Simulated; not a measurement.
AlAs (F-43m) under hydrostatic pressure: electron conductivity mass by r2SCAN with spin-orbit coupling, rigid bands (plane waves, PAW). The unloaded cell, whose axes the loads refer to:

AlAs is taken in the cubic space group F-43m (No. 216), the zinc blende structure, Pearson symbol cF8. Conventional cell: a = b = c = 5.6764 Å, α = β = γ = 90.00°. Al on 4a is surrounded by 4 As at 2.458 Å (tetrahedral). As on 4c is surrounded by 4 Al at 2.458 Å (tetrahedral). (Neighbours: up to the widest gap in distance over summed covalent radii, below 1.35, at either atom; cation-cation and far metal-metal contacts left out.)
(The calculation used a cell of 2 atoms; values per cell refer to that cell.)

| hydrostatic pressure (GPa) | volume per atom (Å³) | electron conductivity mass (mₑ) |
|---|---|---|
| -2 | 23.51 | ? |
| 0 | 22.86 | 0.331 |
| 2 | 22.30 | 0.325 |
| 5 | 21.57 | 0.318 |
| 10 | 20.57 | 0.309 |

Q: Fit a straight line to ln(electron conductivity mass) against the load over the rows given, and predict the row at -2 GPa.

A: The means are x̄ = 4.250 GPa and ȳ = -1.1374; Σ(x − x̄)(y − ȳ) = -0.3844 and Σ(x − x̄)² = 56.75, so the slope is -0.677 % per GPa, and the rows given lie within 0.32 % of the line. At -2 GPa the line gives 0.335 mₑ; the calculation gives 0.337 mₑ, 0.74 % from it.

Masses are for dilute carriers at 300 K, harmonic means over directions unless an axis is named. Stresses and pressures are the targets of the relaxation. The structure type is held at every load. Geometry: cell and atoms relaxed with r2SCAN.
